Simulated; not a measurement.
The reference is ZnGeP₂ in the chalcopyrite structure (space group I-42d, No. 122).

```xyz
8
Lattice="-2.7500 2.7500 5.4222 2.7500 -2.7500 5.4222 2.7500 2.7500 -5.4222" Properties=species:S:1:pos:R:3 pbc="T T T"
Zn     0.0000     2.7500     2.7111
Zn     0.0000     0.0000     0.0000
Ge     2.7500     0.0000     2.7111
Ge     0.0000     0.0000     5.4222
P      1.3750     1.3936    -1.3556
P      1.3750     1.3564     4.0667
P      4.1063     1.3750     1.3556
P     -1.3564     1.3750     6.7778
```

Cartesian axes are those of the cell as printed.

Computed with PBE (PAW; 420 eV plane waves; no SOC).

Now apply this change: an isotropic linear strain of −0.84 %, atoms relaxed at fixed cell.

Task: Predict the stress tensor and what it implies for the stiffness.

Result: Stress of the strained cell less that of the base (GPa, compression positive):
```
   1.99    0.00    0.00
   0.00    1.99    0.00
   0.00    0.00    2.00
```

Then B = −ΔP/(ΔV/V₀) with ΔV/V₀ = -0.0250 gives secant stiffness values (nonlinear terms included at this strain): B (at held cell shape, above the free-shape value) ≈ 80 GPa.

Stability against distortions was not tested.
